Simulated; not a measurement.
# Rock-salt LaN: band gap by level of theory

No measured gap is used here.

```tsv
level (code)	value (eV)
LDA+SOC	0.00
r²SCAN+SOC	0.12 (direct)
PBE0+SOC	1.32 (direct)
Hartree–Fock	[?]
```

Question: What belongs in the gaps?

Answer: 
- Hartree–Fock, value (eV): 6.94

Computed values are for a static lattice. Levels without +SOC have no spin–orbit coupling; where heavier elements are present it shifts gaps, mostly down, and can invert bands. A gap of zero means that the bands touch or overlap; how far they overlap is not shown.  All gaps are read on the k mesh of the run alone; the direct gaps of r²SCAN+SOC and PBE0+SOC lie at X. Values are at the measured cell. Cutoffs and k meshes differ between the levels. The program's density-functional and Hartree–Fock values are scalar-relativistic unless marked +SOC, with PAW data made under PBE.
